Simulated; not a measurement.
# A computed series for BaHfO3: pressure series

The reference is BaHfO$_{3}$ in the cubic perovskite structure (space group Pm-3m, No. 221; a = 4.158 Å).

Cell and atoms are relaxed at each pressure.

The values are results of PBEsol, spin-orbit coupling left out, not measurements.

Notes on the quantities. electron mass: degenerate bands, along [100].

| case | electron mass | volume per atom | band gap |
|---|---|---|---|
| base | 0.33, 0.33, 2.2 mₑ (at Γ) | 14.37 Å³ | 3.58 eV |
| pressure −2 GPa | 0.33, 0.33, 2.3 mₑ (at Γ) | 14.55 Å³ | 3.56 eV |
| pressure −1 GPa | 0.33, 0.33, 2.3 mₑ (at Γ) | 14.46 Å³ | 3.57 eV |
| pressure 0.3 GPa | 0.33, 0.33, 2.2 mₑ (at Γ) | … | 3.59 eV |
| pressure 0.7 GPa | 0.33, 0.33, 2.2 mₑ (at Γ) | 14.31 Å³ | 3.59 eV |
| pressure 1.5 GPa | 0.33, 0.33, 2.2 mₑ (at Γ) | 14.25 Å³ | 3.60 eV |
| pressure 3 GPa | 0.32, 0.32, 2.2 mₑ (at Γ) | 14.13 Å³ | 3.62 eV |
| pressure 5 GPa | 0.32, 0.32, 2.2 mₑ (at Γ) | 13.98 Å³ | 3.63 eV |
| pressure 7.5 GPa | 0.32, 0.32, 2.2 mₑ (at Γ) | 13.80 Å³ | 3.66 eV |
| pressure 10 GPa | 0.31, 0.31, 2.2 mₑ (at Γ) | 13.64 Å³ | 3.66 eV |

Problem. Complete the table.

Solution. 
- pressure 0.3 GPa, volume per atom: 14.35 Å³

Spin-orbit coupling, missing from the scalar runs, can matter with Hf. Load acts through the strain it causes; cell and atoms are relaxed under it. Effective masses come from finite differences of ±0.01 Å⁻¹. Whether these cells are dynamically stable was not tested. Competing high-pressure phases were not computed. The base started in P4mm and relaxed to Pm-3m at this level.
